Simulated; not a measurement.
A self-consistent single point of NbRu3 (P4mm, 4 atoms in the cell) with the unnamed code.

Computed with LDA (PW92), default PAW files made with PBE (plane waves; the unnamed code).

The change in words: lattice scaled by 0.98; kpoints.mp_grid.grid: 9 9 9 → 25 25 25. Reference geometry:
```
CELL_PARAMETERS angstrom
      3.86568     0.00000     0.00000
      0.00000     3.86568     0.00000
      0.00000     0.00000     3.86568
ATOMIC_POSITIONS crystal
  Nb 0.00000 0.00000 0.01293
  Ru 0.00000 0.50000 0.50000
  Ru 0.50000 0.00000 0.50000
  Ru 0.50000 0.50000 0.00000
```

Reference input (self-consistent single point, DFT, LDA (PW92), plane waves, default PAW files made with PBE): basis.ecutwfc = 420 eV; kpoints.mp_grid.grid = 9 9 9; hamiltonian.xc = lda; hamiltonian.pseudopotentials = {kind: paw} (the program's default PAW files); scf.occupations.method = gaussian; scf.occupations.width = 0.1 eV. This run's input differs from it in these lines:

Unnamed-code input:
```diff
@@ -3,5 +3,5 @@
   lattice:
-    - [3.865684, 0.000000, 0.000000]
-    - [0.000000, 3.865684, 0.000000]
-    - [0.000000, 0.000000, 3.865684]
+    - [3.788370, 0.000000, 0.000000]
+    - [0.000000, 3.788370, 0.000000]
+    - [0.000000, 0.000000, 3.788370]
   atoms:
@@ -15,3 +15,3 @@
   mp_grid:
-    grid: [9, 9, 9]
+    grid: [25, 25, 25]
 hamiltonian:
```

The program printed (abridged):

```
SCF iter   1: F=—  HF=-21717.924537 eV  |F-HF|=—  |Δ(HF+E_count)|=         —  Δρ=9.88e-3  dr2=3.79e-2  ethr=1.77e-3  ⟨swp⟩=5.0  Hψ=153600  notcnv=0
all-band conjugate gradients solve this SCF's bands
preconditioner: auto → Kerker (q_TF=auto, 2.781 Å⁻¹)
SCF iter   2: F=—  HF=-21717.920699 eV  |F-HF|=—  |Δ(HF+E_count)|=   3.84e-3  Δρ=4.54e-3  dr2=7.34e-3  ethr=6.21e-5  ⟨swp⟩=1.6  Hψ=59717  notcnv=0
SCF iter   3: F=—  HF=-21717.919830 eV  |F-HF|=—  |Δ(HF+E_count)|=   8.68e-4  Δρ=6.32e-4  dr2=9.74e-5  ethr=1.20e-5  ⟨swp⟩=2.2  Hψ=60492  notcnv=0
SCF iter   4: F=—  HF=-21717.919826 eV  |F-HF|=—  |Δ(HF+E_count)|=   4.49e-6  Δρ=8.59e-5  dr2=3.95e-6  ethr=1.60e-7  ⟨swp⟩=2.2  Hψ=71334  notcnv=0
SCF iter   5: F=—  HF=-21717.919825 eV  |F-HF|=—  |Δ(HF+E_count)|=   8.66e-7  Δρ=3.28e-5  dr2=8.48e-7  ethr=6.47e-9  ⟨swp⟩=2.0  Hψ=66643  notcnv=0
SCF iter   6: F=-21717.919825 eV  HF=-21717.919825 eV  |F-HF|=1.75e-10  |Δ(HF+E_count)|=   1.25e-7  Δρ=5.37e-6  dr2=7.86e-9  ethr=1.64e-10  ⟨swp⟩=6.2  Hψ=186193  notcnv=0
SCF 1 converged in 6 iterations: F = -21717.919825 eV  dr2 = 7.86e-9
Free energy (F): -21717.919825 eV
Internal energy: -21717.899632 eV  (E = F + TS)
E sigma→0 (E₀):  -21717.909728 eV
Entropy (-TS):   -0.020193 eV (-5.048 meV/atom)
Fermi energy:    23.331682 eV
--- Forces (eV/Å), atoms counted from 1 ---
  atom   1  Nb     0.00000000     0.00000000    -0.47830814
  atom   2  Ru     0.00000000     0.00000000     0.24961043
  atom   3  Ru     0.00000000     0.00000000     0.24961043
  atom   4  Ru    -0.00000000     0.00000000    -0.02092560
--- Stress (GPa, compression-positive) ---
       10.453279       0.000000       0.000000
        0.000000      10.453279       0.000000
        0.000000       0.000000      10.432117
  P = ⅓ Tr σ = 10.4462 GPa (104.462 kbar)
  The stress holds the Pulay correction. Without it, at fixed plane waves, as pw.x and ABINIT print it: P = 10.4184 GPa
```

The run converged in 6 iterations. Against the reference run the free energy drops by 1.3 meV/atom, the pressure goes from -8.43 to 10.45 GPa and the largest force goes from 0.322 to 0.478 eV/Å. The volume and the k-mesh changed together, and so small an energy difference can come from the mesh: neither its size nor its sign shows the effect of compression alone.

The starting cell comes from a database of computed structures (which also holds hypothetical and non-ambient phases and stackings), without a prior relaxation at this level. Its lattice was rescaled by up to half a per cent. One atom was moved a little off its site on purpose. For this run, on top of that: lattice scaled by 0.98. Spin polarisation is off. With a pressure of about 10 GPa the cell is away from its equilibrium volume at this level. The unnamed code's pressure includes its estimate of the finite-basis (Pulay) stress.

Cost on one core of a shared machine: roughly 3 min.
